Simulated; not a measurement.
Subject: the energy of one form of Zr over another. The value is E(A) − E(B), in meV per atom.

A: Zr (diamond, Fd-3m), 2 atoms in the cell; this is a structure built by hand that this text hasn't matched to a measured one, k-point mesh 16×16×16 on the run's own vectors.
```
CELL_PARAMETERS angstrom
      0.00000     3.14356     3.14356
      3.14356     0.00000     3.14356
      3.14356     3.14356     0.00000
ATOMIC_POSITIONS crystal
  Zr 0.00000 0.00000 0.00000
  Zr 0.25000 0.25000 0.25000
```

B: Zr (hcp, P6₃/mmc), 2 atoms in the cell, k-point mesh 24×24×12 on the run's own vectors.
```
Zr
1.0
    3.23092     0.00000     0.00000
   -1.61546     2.79806     0.00000
    0.00000     0.00000     5.17721
Zr
2
Direct
  0.33333   0.66667   0.75000
  0.66667   0.33333   0.25000
```

All numbers come from an electronic-structure code, plane waves with PAW, the program's default PAW set, cutoff 500 eV. The structures are at rest with PBE; other levels are single points on them. Neutral cells; Fermi-Dirac smearing of at most 0.10 eV in the solids, energies taken to zero width. The lattices are those relaxed with PBE, so at other levels the solids can be strained. A dispersion term (D3(BJ), or D4 for r2SCAN) was computed beside these levels and is taken off wherever the name lacks it. No zero-point or thermal terms. No phonons were computed, so the higher form may be unstable once its symmetry is let go.

### Question
Predict the value from r2SCAN.

### Answer
2591 meV/atom for A less B, so Zr (hcp, P6₃/mmc) (B) lies lower.
